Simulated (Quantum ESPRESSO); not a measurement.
A self-consistent single point of InCuS2 (I-42d, 8 atoms in the cell) with Quantum ESPRESSO.

Method: PBE, PSlibrary PAW (PBE) pseudopotentials (plane waves; Quantum ESPRESSO).

The change in words: lattice scaled by 0.98. Reference geometry:
```xyz
8
Lattice="-2.8118 2.8118 5.6671 2.8118 -2.8118 5.6671 2.8118 2.8118 -5.6671" Properties=species:S:1:pos:R:3 pbc="T T T"
In     0.0000     0.0000     5.6671
In     2.8118     0.0000     2.8336
Cu     0.0000     2.8118     2.8336
Cu     0.0000     0.0000     0.0000
S      1.5679     1.4059     7.0839
S      4.2177     1.2439    -1.4168
S      1.2439     1.4059     1.4168
S     -1.4059     1.5679     4.2503
```

Reference input (self-consistent single point, DFT, PBE, plane waves, PSlibrary PAW (PBE) pseudopotentials): ecutwfc = 50 Ry; ecutrho = 300 Ry; occupations = smearing; smearing = gauss; degauss = 0.0099958 Ry; K_POINTS = automatic 4 4 4 0 0 0; conv_thr = 1e-10 Ry; mixing_beta = 0.7. This run's input differs from it in these lines:

```diff
@@ -28,5 +28,5 @@
 CELL_PARAMETERS {angstrom}
-  -2.811816000     2.811816000     5.667115000
-   2.811816000    -2.811816000     5.667115000
-   2.811816000     2.811816000    -5.667115000
+  -2.755580000     2.755580000     5.553773000
+   2.755580000    -2.755580000     5.553773000
+   2.755580000     2.755580000    -5.553773000
 ATOMIC_POSITIONS {crystal}
```

The program printed (abridged):

```
     Self-consistent Calculation

     iteration #  1     ecut=    50.00 Ry     beta= 0.70

---- Real-time Memory Report at c_bands before calling an iterative solver
           383 MiB given to the printing process from OS
           153 MiB allocation reported by mallinfo(arena+hblkhd)
------------------

     Threshold (ethr) on eigenvalues was too large:
     Diagonalizing with lowered threshold

---- Real-time Memory Report at c_bands before calling an iterative solver
           463 MiB given to the printing process from OS
           177 MiB allocation reported by mallinfo(arena+hblkhd)
------------------

   [... lines left out ...]

---- Real-time Memory Report at c_bands before calling an iterative solver
           501 MiB given to the printing process from OS
           214 MiB allocation reported by mallinfo(arena+hblkhd)
------------------

     total energy              =   -1513.17517724 Ry
     estimated scf accuracy    <          8.2E-10 Ry

     iteration # 13     ecut=    50.00 Ry     beta= 0.70

---- Real-time Memory Report at c_bands before calling an iterative solver
           502 MiB given to the printing process from OS
           214 MiB allocation reported by mallinfo(arena+hblkhd)
------------------
     End of self-consistent calculation

     the Fermi energy is     7.7083 ev

!    total energy              =   -1513.17517725 Ry
     estimated scf accuracy    <          3.3E-11 Ry
     smearing contrib. (-TS)   =      -0.00028467 Ry
     internal energy E=F+TS    =   -1513.17489257 Ry

      -> PAW hartree energy AE =     438.08382892 Ry
      -> PAW hartree energy PS =    -435.61821843 Ry
      -> PAW xc energy AE      =   -1109.16772212 Ry
      -> PAW xc energy PS      =     197.24478526 Ry
      -> total E_H with PAW    =     173.48575257 Ry
      -> total E_XC with PAW   =   -1114.33424989 Ry

     convergence has been achieved in  13 iterations

     Forces acting on atoms (cartesian axes, Ry/au):

     atom    1 type  1   force =     0.00000000    0.00000000    0.00000000
   [... lines left out ...]

     Total force =     0.012833     Total SCF correction =     0.000008

          total   stress  (Ry/bohr**3)                   (kbar)     P=       20.25
   0.00013916   0.00000000   0.00000000           20.47        0.00        0.00
  -0.00000000   0.00013916   0.00000000           -0.00       20.47        0.00
   0.00000000  -0.00000000   0.00013469            0.00       -0.00       19.81

   JOB DONE.
```

The run converged in 13 iterations. Against the reference run the free energy goes up by 5.0 meV/atom, the pressure goes from -2.09 to 2.03 GPa and the largest force goes from 0.036 to 0.165 eV/Å.

The starting cell comes from a database of computed structures (which also holds hypothetical and non-ambient phases and stackings), without a prior relaxation at this level. Its lattice was rescaled by a random factor within 2.5 % of one. For this run, on top of that: lattice scaled by 0.98. Spin polarisation is off. The run gives no clean gap (levels at the Fermi energy touch, overlap or are partly filled at this smearing), which alone does not show that the compound is a metal.

Cost on one core of a shared machine: roughly 4 min.
